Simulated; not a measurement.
Take TlBiS₂ (space group R-3m, No. 166) as the base.

```yaml
crystal:
  lattice:
    - [2.07859, 1.20008, 7.44473]
    - [-2.07859, 1.20008, 7.44473]
    - [0.00000, -2.40015, 7.44473]
  atoms:
    - { symbol: Tl, position: [0.50000, 0.50000, 0.50000] }
    - { symbol: Bi, position: [0.00000, 0.00000, 0.00000] }
    - { symbol: S, position: [0.26316, 0.26316, 0.26316] }
    - { symbol: S, position: [0.73684, 0.73684, 0.73684] }
```

Cartesian axes are those of the cell as printed.

The values are results of Kohn–Sham DFT with the PBE functional, run with PAW and 420 eV plane waves, without spin-orbit coupling, not measurements.

Before the change:

| Property | Value |
|---|---|
| Pressure | 0.00 GPa |
| Gap character | direct at Γ |
| Band gap | 0.50 eV |
| Hole mass | 0.25 mₑ along c, 0.23 mₑ across (at Γ) |

Perturbation: biaxial strain +0.60 %, plane normal [001], relaxed out of plane (Cartesian); in-plane vectors clamped, the third vector and the atoms free.

Question: What happens to the out-of-plane strain?

Answer: The out-of-plane strain comes out as -0.54 %.

Question: What happens to the pressure?

Answer: The pressure (mean of the normal stresses, compression positive) goes from zero to -0.29 GPa.

Question: What does the calculation give for the gap character after the change?

Answer: The gap character remains direct at Γ.

Question: How does this affect the band gap?

Answer: The band gap falls by 0.025 eV (0.50 eV → 0.47 eV).

Question: What happens to the hole mass?

Answer: The hole mass becomes 0.26 mₑ out of plane, 0.22 mₑ in plane (at Γ) (base: 0.25 mₑ along c, 0.23 mₑ across (at Γ)).

Spin-orbit coupling, missing from the scalar runs, can matter with Bi and Tl. Effective masses come from finite differences of ±0.01 Å⁻¹. Stability against distortions was not tested.
